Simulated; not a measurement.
Structures of equal composition on the (113) surface of diamond: 1 pair of surface atoms bonded, H on 3 of 4 dangling bonds, none on a paired C at depth 0.0 Å; 1 pair of surface atoms bonded, H on 3 of 4 dangling bonds, none on a one-bond C at depth 0.3 Å. The slabs share one bottom face, and each structure is named by its start. These are constructed structures in small cells; real faces may alloy, dewet or reconstruct in larger ones, and not all known structures of the face are among them. Slabs of about 12 Å with all that they carry, Fermi-Dirac smearing of 0.025 eV. Bottom of the slabs: built like the top, H on every dangling bond, free. Relaxed from the named starts with such symmetry as they have, on meshes of like density; energies extrapolated to zero smearing; no spin-orbit coupling, no U. Spin-polarised runs, if any, are marked in brackets, and their order is one that fits the cell; the others ran without spin. Moments are for the whole 2x1 cell that was run, energies for a 1x1 cell. Where a second, spin-polarised start was run, the lower counts.

The numbers are results of PBE (plane waves to 420 eV, PAW), not measurements.

**Question.** Order them by energy per 1x1 cell (lowest first) at the level PBE.

**Answer.** 1 pair of surface atoms bonded, H on 3 of 4 dangling bonds, none on a one-bond C at depth 0.3 Å (0.000 eV [spin, 1.0 μB a cell], gap 1.01 eV on the mesh), 1 pair of surface atoms bonded, H on 3 of 4 dangling bonds, none on a paired C at depth 0.0 Å (0.128 eV [spin, 1.0 μB a cell], gap 0.82 eV on the mesh)
